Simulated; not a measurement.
Reference: GeTe (R3m), r2SCAN with spin-orbit coupling, rigid bands (plane waves, PAW); axes and stresses refer to this cell.

```xyz
2
Lattice="2.0939 1.2089 3.6917 -2.0939 1.2089 3.6917 0.0000 -2.4178 3.6917" Properties=species:S:1:pos:R:3 pbc="T T T"
Ge     0.0000     0.0000    10.9879
Te     0.0000     0.0000     5.8575
```

electron mass along z: 0.109 mₑ
band gap: 0.47 eV
electron conductivity mass: 0.198 mₑ

Problem. Change: biaxial stress xx = yy = -2 GPa (compression positive). What happens to electron mass along z, band gap, electron conductivity mass?

Solution. electron mass along z rises to 0.135 mₑ; band gap goes up to 0.61 eV; electron conductivity mass decreases to 0.192 mₑ.

Problem. Change: uniaxial stress zz = 2 GPa (compression positive). What happens to electron mass along z, band gap, electron conductivity mass?

Solution. electron mass along z goes up to 0.70 mₑ; band gap drops to 0.45 eV; electron conductivity mass increases to 0.21 mₑ.

Masses are for dilute carriers at 300 K, harmonic means over directions unless an axis is named. Stresses and pressures are the targets of the relaxation.  The structure type is held under load, also where the real crystal would transform.
